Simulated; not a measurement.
Take Ge₂Sb₂Te₅ in the Petrov stacking (Ge layers next to the van der Waals gap, Sb layers inside the block; space group P-3m1, No. 164; a = 4.233 Å, c = 17.441 Å) as the base. The Kooi stacking, with Ge and Sb swapped, is a different structure and can have a different gap. Axes: x lies along a and z along c of the hexagonal cell.

(Cell as relaxed with PBE-D3(BJ).)

Levels (PAW): PBE-D3(BJ) (420 eV, no SOC); r2SCAN+rVV10 (500 eV, no spin-orbit coupling).

Each level relaxes its own structure.

```json
[
 {"base": "volume per atom", "PBE-D3(BJ)": "30.07 Å³", "r2SCAN+rVV10": "30.22 Å³"},
 {"base": "lattice parameter a", "PBE-D3(BJ)": "7.999 bohr", "r2SCAN+rVV10": "7.962 bohr"},
 {"base": "band gap", "PBE-D3(BJ)": "zero", "r2SCAN+rVV10": "zero"}
]
```

Perturbation: biaxial strain +1.45 %, plane normal [001], relaxed out of plane (Cartesian); in-plane vectors clamped, the third vector and the atoms free.

| quantity | PBE-D3(BJ) | r2SCAN+rVV10 |
|---|---|---|
| shortest interatomic distance | 5.385 bohr | 5.342 bohr |
| pressure (mean of the normal stresses, compression positive) | -0.7 GPa | -0.7 GPa |
| band gap | zero | 0.01 eV (on the k-mesh, less than the smearing width) |

PBE-D3(BJ)'s shortest interatomic distance lies 0.043 bohr above r2SCAN+rVV10's (0.8 %); the two agree on the pressure, and both put the band gap at or close to zero. Neither level is exact; r2SCAN+rVV10 is the comparison here, not a measurement.

With Sb and Te present, leaving out spin-orbit coupling can change the band edges. No phonon test of stability was made. The final runs are not spin-polarised. The program warned that a D3 coordination switch lies within reach, so dispersion energies are less smooth here. The zero or small gap of Ge2Sb2Te5 can change with the level of theory.
